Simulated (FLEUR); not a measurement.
FLEUR on SmNiAs (P-6m2, 3 atoms in the cell)

The first run did not converge. One remedy was tried. Method: DFT, PBEsol, all-electron FLAPW (FLEUR), scalar-relativistic valence.

Input:

```xml
<?xml version="1.0" encoding="UTF-8" standalone="no"?>
<fleurInput fleurInputVersion="0.39">
   <comment>
      scf SmNiAs                                                                                          
   </comment>
   <calculationSetup>
      <cutoffs Kmax="3.9" Gmax="11.7" GmaxXC="11.7" numbands="0"/>
      <scfLoop itmax="60" minDistance="0.00001" maxIterBroyd="99" imix="Anderson" alpha="0.05" precondParam="0.0" spinf="2.0"/>
      <coreElectrons ctail="T" frcor="F" kcrel="0" coretail_lmax="0"/>
      <xcFunctional name="PBEs" relativisticCorrections="F"/>
      <magnetism jspins="2"/>
      <soc l_soc="F" theta="0.0" phi="0.0" spav="F"/>
      <expertModes spex="0" secvar="F"/>
      <geometryOptimization l_f="T" forcealpha="1.0" forcemix="BFGS" epsdisp="0.00001" epsforce="0.00001"/>
      <ldaU l_linMix="F" mixParam="0.05" spinf="1.0"/>
   </calculationSetup>
   <cell>
      <bzIntegration valenceElectrons="47.0" mode="gauss" fermiSmearingEnergy="0.00183747">
         <kPointListSelection listName="default-1"/>
         <!-- k-points included here -->
         <xi:include xmlns:xi="http://www.w3.org/2001/XInclude" href="kpts.xml"> </xi:include>
      </bzIntegration>
      <!-- symmetry operations included here -->
      <xi:include xmlns:xi="http://www.w3.org/2001/XInclude" href="sym.xml"> </xi:include>
      <bulkLattice scale="1.0">
         <bravaisMatrix>
            <row-1>    7.6687161000750752     0.0000000890061005     0.0000000000000000</row-1>
            <row-2>   -3.8343581270438767     6.6413029126008229     0.0000000000000000</row-2>
            <row-3>    0.0000000000000000     0.0000000000000000     7.5846236709558053</row-3>
         </bravaisMatrix>
      </bulkLattice>
   </cell>
   <atomSpecies>
      <species name="Samarium (5.000" element="Sm" atomicNumber="62">
         <mtSphere radius="2.68" gridPoints="925" logIncrement="0.014"/>
         <atomicCutoffs lmax="10" lnonsphr="8"/>
         <electronConfig flipSpins="F">
            <coreConfig>(1s1/2) (2s1/2) (2p1/2) (2p3/2) (3s1/2) (3p1/2) (3p3/2) (4s1/2) (3d3/2) (3d5/2) (4p1/2) (4p3/2) (4d3/2) (4d5/2)</coreConfig>
            <valenceConfig>(5s1/2) (5p1/2) (5p3/2) (6s1/2) (4f5/2) (4f7/2)</valenceConfig>
            <stateOccupation state="(4f5/2)" spinUp="2.0714285714286" spinDown="0.5"/>
            <stateOccupation state="(4f7/2)" spinUp="3.4285714285714" spinDown="0.0"/>
         </electronConfig>
         <energyParameters s="6" p="6" d="5" f="4"/>
         <lo type="SCLO" l="0" n="5" eDeriv="0"/>
         <lo type="SCLO" l="1" n="5" eDeriv="0"/>
      </species>
      <species name="Nickel (Ni)" element="Ni" atomicNumber="28">
         <mtSphere radius="2.07" gridPoints="715" logIncrement="0.017"/>
         <atomicCutoffs lmax="8" lnonsphr="6"/>
         <electronConfig flipSpins="F">
            <coreConfig>(1s1/2) (2s1/2) (2p1/2) (2p3/2) (3s1/2)</coreConfig>
            <valenceConfig>(3p1/2) (3p3/2) (4s1/2) (3d3/2) (3d5/2)</valenceConfig>
            <stateOccupation state="(3d3/2)" spinUp="1.6" spinDown="1.6"/>
            <stateOccupation state="(3d5/2)" spinUp="2.4" spinDown="2.4"/>
         </electronConfig>
         <energyParameters s="4" p="4" d="3" f="4"/>
         <lo type="SCLO" l="1" n="3" eDeriv="0"/>
      </species>
      <species name="Arsenic (As)" element="As" atomicNumber="33">
         <mtSphere radius="2.07" gridPoints="715" logIncrement="0.017"/>
         <atomicCutoffs lmax="8" lnonsphr="6"/>
         <electronConfig flipSpins="F">
            <coreConfig>(1s1/2) (2s1/2) (2p1/2) (2p3/2) (3s1/2) (3p1/2) (3p3/2)</coreConfig>
            <valenceConfig>(4s1/2) (3d3/2) (3d5/2) (4p1/2) (4p3/2)</valenceConfig>
            <stateOccupation state="(4p1/2)" spinUp="0.5" spinDown="0.5"/>
            <stateOccupation state="(4p3/2)" spinUp="1" spinDown="1"/>
         </electronConfig>
         <energyParameters s="4" p="4" d="3" f="4"/>
         <lo type="HELO" l="2" n="4" eDeriv="0"/>
      </species>
   </atomSpecies>
   <atomGroups>
      <atomGroup species="Samarium (5.000">
         <relPos label="                   1">.0000000000 .0000000000 .0000000000</relPos>
         <force calculate="T" relaxXYZ="TTT"/>
      </atomGroup>
      <atomGroup species="Nickel (Ni)">
         <relPos label="                   2">1.000/3.000 -1.000/3.000 1.000/2.000</relPos>
         <force calculate="T" relaxXYZ="TTT"/>
      </atomGroup>
      <atomGroup species="Arsenic (As)">
         <relPos label="                   3">-1.000/3.000 1.000/3.000 1.000/2.000</relPos>
         <force calculate="T" relaxXYZ="TTT"/>
      </atomGroup>
   </atomGroups>
   <output dos="F" band="F" slice="F">
      <checks vchk="F" cdinf="F"/>
      <bandDOS minEnergy="-.5*Htr" maxEnergy="0.5*Htr" sigma="0.015" storeEVData="T"/>
      <vacuumDOS vacdos="F" integ="F" star="F" nstars="0" locx1="0.0" locy1="0.0" locx2="0.0" locy2="0.0" nstm="0" tworkf="0.0"/>
      <unfoldingBand unfoldBand="F" supercellX="1" supercellY="1" supercellZ="1"/>
      <plotting iplot="0" polar="F">
         <plot TwoD="T" vec1="  1.0  0.0  0.0" vec2="  0.0  1.0  0.0" vec3="  0.0  0.0  1.0" zero="  0.0  0.0  0.0" file="plot"/>
      </plotting>
      <chargeDensitySlicing numkpt="0" minEigenval="0.0" maxEigenval="0.0" nnne="0" pallst="F"/>
      <specialOutput eonly="F"/>
      <magneticCircularDichroism mcd="F" energyLo="-10.0" energyUp="0.0"/>
   </output>
  <!-- We include the file relax.xml here to enable relaxations (see documentation) -->
  <xi:include xmlns:xi="http://www.w3.org/2001/XInclude" href="relax.xml"> <xi:fallback/> </xi:include>
</fleurInput>

<!--
Command line when calling inpgen (only for documentation purposes):
inpgen -f inp.txt

Initial (original) inpgen input (only for documentation purposes):
scf SmNiAs
&input film=f /
4.0581097971 0.0000000471 0.0000000000
-2.0290549393 3.5144261521 0.0000000000
0.0000000000 0.0000000000 4.0136100000
1.8897261246
1.0 1.0 1.0

3
62 0.0000000000 0.0000000000 0.0000000000 : 5.00
28 0.3333333333 0.6666666667 0.5000000000 : 0.00
33 0.6666666667 0.3333333333 0.5000000000 : 0.00

&comp jspins=2 /
&exco xctyp='PBEs' /
&kpt div1=8 div2=8 div3=7 gamma=t /
&end /
-->
```

Output (repeated stretches shortened):

```
 Iteration:     1   Distance:      91.02755532 me/bohr^3
 Iteration:     2   Distance:      14.29596148 me/bohr^3
 Iteration:     3   Distance:      18.43950637 me/bohr^3
 Iteration:     4   Distance:      10.91049522 me/bohr^3
 Iteration:     5   Distance:      18.10426215 me/bohr^3
   [... 51 lines left out ...]
 Iteration:    57   Distance:       0.00081390 me/bohr^3
 Iteration:    58   Distance:       0.00017930 me/bohr^3
 Iteration:    59   Distance:       0.00019863 me/bohr^3
 Iteration:    60   Distance:       0.00011664 me/bohr^3
 Run finished successfully
 Stop message:
   all done

[file out, last iteration]
             iter=     60
[...]
          total density-effective poten   -2.3752199305E+04
          total charge density-energy d   -3.7761807061E+02
 Updated energy parameters for spin:           1
 Updated energy parameters for spin:           2
[...]
 fermi energy and band-weighting factors:

[...]
FERMIE:
   [... lines left out ...]
          first approx. to ef    (T=0)  :   0.355157 htr   (energy of the highest occ. eigenvalue)
          total moment                 =     5.33553
 Direct bandgap for spin            1 :    6.3124599852476537E-004  Htr
 Direct bandgap for spin            2 :    1.9638208508339083E-002  Htr
   [... lines left out ...]
          valence density: spin= 1
[...]
     l-like charge
     atom     s        p        d        f        total
 -->  1    1.04138  2.89728  0.29929  5.43815    9.67857
 -->  2    0.15479  3.11063  3.91510  0.00360    7.18482
 -->  3    0.55770  0.70994  5.00234  0.00479    6.27586
          valence density: spin= 2
[...]
     l-like charge
     atom     s        p        d        f        total
 -->  1    1.03229  2.86836  0.23427  0.04215    4.17962
 -->  2    0.15870  3.10806  4.15795  0.00359    7.42900
 -->  3    0.56472  0.78146  4.99943  0.00446    6.35113
          total charge for spin  1=   26.167764
          interst. charge =       3.028518
          mt charge=              9.678574    7.184817    6.275855
          total charge for spin  2=   20.832236
          interst. charge =       2.872487
          mt charge=              4.179624    7.429000    6.351126
          total charge  =   47.000000
               n    l     j    energy       weight
   [... 9 lines left out ...]
```

Which changes of the SCF settings fix it?

This is not unique; one that fits is Convergence came with: alpha: 0.05 → 0.1. The first run was still closing in on the threshold when it reached its limit of 60 iterations, so a higher itmax would probably do as well.

```
change                ending  iterations  energy (eV/atom)  net moment (μB/atom)
-----------------  ---------  ----------  ----------------  --------------------
alpha: 0.05 → 0.1  converged          55      -128893.6735                  1.78
```

The starting cell comes from a database of computed structures (which also holds hypothetical and non-ambient phases and stackings), without a prior relaxation at this level. Spin-orbit coupling is off.
